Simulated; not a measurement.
**Several settings converged on a (100) slab of CdSe (cut from a parent of space group no. 186; 8 atoms in the cell)**

```xyz
8
Lattice="4.2871 0.0000 0.0000 0.0000 6.9890 0.0000 0.0000 0.0000 20.1879" Properties=species:S:1:pos:R:3 pbc="T T T"
Cd     0.0000     0.0000     9.4752
Cd     0.0000     3.4945     7.0000
Se     0.0000     2.6279     9.4752
Se     0.0000     6.1223     7.0000
Cd     2.1435     0.0000    13.1879
Cd     2.1435     3.4945    10.7128
Se     2.1435     2.6279    13.1879
Se     2.1435     6.1223    10.7128
```

Base method: PBEsol, default PAW files made with PBE (plane waves).

Base settings: basis.ecutwfc = 420 eV; kpoints.mp_grid.grid = 3 2 1; hamiltonian.xc = pbesol; hamiltonian.pseudopotentials = {kind: paw} (the program's default PAW files); scf.occupations.method = fermi_dirac; scf.occupations.width = 0.05 eV.

The count of work is k-points × plane waves × bands × iterations; it is no time. Core times come from one kind of shared machine, to one figure; runs under 30 s give none.

**The vacuum**

The mesh stays at the base's, so the ladder's end is converged at best in this setting alone.

Only quantities that move along the ladder and can be compared are tabulated.

| vacuum between outermost atoms (Å) | free energy less the last step's (meV/atom) | largest difference of a force vector from the last step's (eV/Å) | count of work / last |
|---|---|---|---|
| 3.0 | -149.66 | 0.995 | 0.25 |
| 4.0 | -40.42 | 0.263 | 0.28 |
| 5.0 | -12.33 | 0.060 | 0.27 |
| 6.0 | -4.66 | 0.018 | 0.29 |
| 7.0 | -1.88 | 0.007 | 0.36 |
| 8.0 | -0.75 | 0.003 | 0.39 |
| 10.0 | -0.11 | 0.000 | 0.45 |
| 12.0 | -0.01 | 0.000 | 0.50 |
| 14.0 | 0.00 | 0.000 | 0.56 |
| 17.0 | 0.00 | 0.000 | 0.64 |
| 20.0 | 0.00 | 0.000 | 0.73 |
| 25.0 | 0.01 | 0.000 | 0.86 |
| 30.0 | 0.00 | 0.000 | 1.0 |

Smallest vacuum between outermost atoms (Å) that holds the forces within 0.005 eV/Å of the last step, with all finer ones: 8.0, at 0.39 of the last step's count of work; the step before is off by 0.007 eV/Å.

Smallest vacuum between outermost atoms (Å) that holds the free energy within 0.5 meV/atom of the last step, with all finer ones: 10.0, at 0.45 of the last step's count of work; the step before is off by 0.75 meV/atom.

**The k-point mesh**

Only quantities that move along the ladder and can be compared are tabulated.

| kpoints.mp_grid.grid | free energy less the last step's (meV/atom) | largest difference of a force vector from the last step's (eV/Å) | count of work / last | core time / last (rough) |
|---|---|---|---|---|
| 2 1 1 | -8.49 | 0.307 | 0.032 | – |
| 2 2 1 | 51.05 | 0.162 | 0.058 | – |
| 3 2 1 | 1.47 | 0.060 | 0.052 | – |
| 4 2 1 | -5.05 | 0.042 | 0.078 | – |
| 4 3 1 | 0.40 | 0.019 | 0.078 | – |
| 5 3 1 | -0.96 | 0.015 | 0.078 | – |
| 6 4 1 | -0.33 | 0.010 | 0.16 | 0.2 |
| 7 4 1 | -0.27 | 0.003 | 0.16 | – |
| 8 5 1 | -0.16 | 0.005 | 0.19 | 0.1 |
| 9 6 1 | -0.13 | 0.001 | 0.26 | 0.2 |
| 11 7 1 | -0.02 | 0.001 | 0.31 | 0.2 |
| 12 8 1 | 0.01 | 0.001 | 0.45 | 0.3 |
| 14 9 1 | 0.01 | 0.000 | 0.52 | 0.4 |
| 17 11 1 | 0.00 | 0.000 | 0.70 | 0.5 |
| 20 12 1 | 0.00 | 0.000 | 1.0 | 1 |

Coarsest kpoints.mp_grid.grid that holds the free energy within 2 meV/atom of the last step, with all finer ones: 4 3 1, at 0.078 of the last step's count of work; the step before is off by 5.0 meV/atom.

**The plane-wave cutoff**

The mesh stays at the base's, so the ladder's end is converged at best in this setting alone.

Only quantities that move along the ladder and can be compared are tabulated.

| basis.ecutwfc | free energy less the last step's (meV/atom) | largest difference of a force vector from the last step's (eV/Å) | count of work / last |
|---|---|---|---|
| 210 eV | 5382.41 | 0.188 | 0.16 |
| 250 eV | 993.00 | 0.039 | 0.18 |
| 295 eV | 101.87 | 0.015 | 0.21 |
| 355 eV | 2.87 | 0.001 | 0.28 |
| 420 eV | 1.22 | 0.000 | 0.36 |
| 505 eV | 0.32 | 0.000 | 0.46 |
| 630 eV | 0.11 | 0.000 | 0.65 |
| 840 eV | 0.00 | 0.000 | 1.0 |

Coarsest basis.ecutwfc that holds the forces within 0.02 eV/Å of the last step, with all finer ones: 295 eV, at 0.21 of the last step's count of work; the step before is off by 0.039 eV/Å.

Coarsest basis.ecutwfc that holds the free energy within 1 meV/atom of the last step, with all finer ones: 505 eV; the step before is off by 1.2 meV/atom.

On the base run: the starting cell has typed, rounded lattice constants, without a prior relaxation at this level. The slab is cut from that crystal, and its faces are unrelaxed. The cut leaves each outermost atom with only two of its four bonds, whereas the usual nonpolar termination of this face leaves three, so the slab doesn't stand for the stable surface. Its lattice was rescaled by up to half a per cent. Spin polarisation is off, though cut faces can carry moments; the slab shows no gap. In the base run, forces exceed 1 eV/Å. Without a gap this mesh is coarse (it stands for a supercell whose shortest in-plane vector is 13 Å).

Left out of this page: 1 run of the series outside the window shown, repeating another row's setting, or not comparable.

Keys are those of the program.
